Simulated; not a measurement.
**MgF2: response to strain**

Take MgF2 in the rutile structure (space group P4_2/mnm, No. 136) as the base.

```yaml
crystal:
  lattice:
    - [4.69838, 0.00000, 0.00000]
    - [0.00000, 4.69838, 0.00000]
    - [0.00000, 0.00000, 3.09284]
  atoms:
    - { symbol: Mg, position: [0.00000, 0.00000, 0.00000] }
    - { symbol: Mg, position: [0.50000, 0.50000, 0.50000] }
    - { symbol: F, position: [0.30358, 0.30358, 0.00000] }
    - { symbol: F, position: [0.80358, 0.19642, 0.50000] }
    - { symbol: F, position: [0.19642, 0.80358, 0.50000] }
    - { symbol: F, position: [0.69642, 0.69642, 0.00000] }
```

Cartesian axes are those of the cell as printed.

Strains are applied to the cell and any free atomic positions relax; under biaxial strain the out-of-plane vector relaxes too; under stress the whole cell relaxes.

The values are results of PBE, PAW, 420 eV (without spin-orbit coupling), not measurements.

Notes on the quantities. energy relative to the base: free energy F; pressure: mean of the normal stresses, compression positive.

| variant | energy relative to the base | shortest interatomic distance | pressure |
|---|---|---|---|
| base | 0 meV/atom | 201.7 pm | 0.00 GPa |
| biaxial strain −0.51 %, plane normal [001], relaxed out of plane | – | 200.7 pm | 0.59 GPa |
| isotropic strain −5.62 % | +113 meV/atom | 188.6 pm | 23.30 GPa |
| isotropic strain −3.51 % | +41 meV/atom | 193.4 pm | 12.46 GPa |
| uniaxial strain ε_zz = +2.60 % | +4.3 meV/atom | 202.2 pm | -2.45 GPa |
| uniaxial strain ε_zz = +3.00 % | (withheld) | (withheld) | (withheld) |
| uniaxial stress, 0.5 GPa compression along z | +0.1 meV/atom | 201.8 pm | – |
| uniaxial stress, 5 GPa compression along x | +13 meV/atom | 199.6 pm | – |
| tensor shear ε_yz = +0.47 % | +0.2 meV/atom | 201.7 pm | 0.00 GPa |

Complete the table.


- uniaxial strain ε_zz = +3.00 %, energy relative to the base: +5.6 meV/atom
- uniaxial strain ε_zz = +3.00 %, shortest interatomic distance: 202.3 pm
- uniaxial strain ε_zz = +3.00 %, pressure: -2.79 GPa

Stability under load was not tested beyond the relaxation.
